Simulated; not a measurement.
## CdTe with two functionals, Cd → Cu

Base system: CdTe in the zinc blende structure (space group F-43m, No. 216; a = 6.619 Å).

(Cell as relaxed with PBE.)

Levels (PAW, earlier PAW set): PBE (420 eV, no SOC); PBEsol (420 eV, spin-orbit coupling left out).

Each level relaxes its own structure.

```tsv
base	PBE	PBEsol
volume per atom	36.24 Å³	34.16 Å³
lattice parameter a	6.619 Å	6.490 Å
band gap	0.58 eV	0.65 eV
```

One thing is altered: full substitution Cd → Cu, then cell and atoms are relaxed.

```
quantity                           PBE      PBEsol
-----------------------------  -------  ----------
shortest interatomic distance  2.553 Å  (withheld)
band gap                          zero  (withheld)
```

Q: Given the PBE results, estimate those of PBEsol.

A: 
- shortest interatomic distance, PBEsol: 2.506 Å
- band gap, PBEsol: zero

PBE's shortest interatomic distance lies 0.047 Å above PBEsol's (1.9 %); the two agree on the band gap. Neither level is exact; PBEsol is the comparison here, not a measurement.

Spin-orbit coupling, missing from the scalar runs, can matter with Te. Stability against distortions was not tested. As relaxed here, CuTe is a hypothetical phase, not in the database extracts checked. All final runs are without spin polarisation. An odd electron count without spin: CuTe.
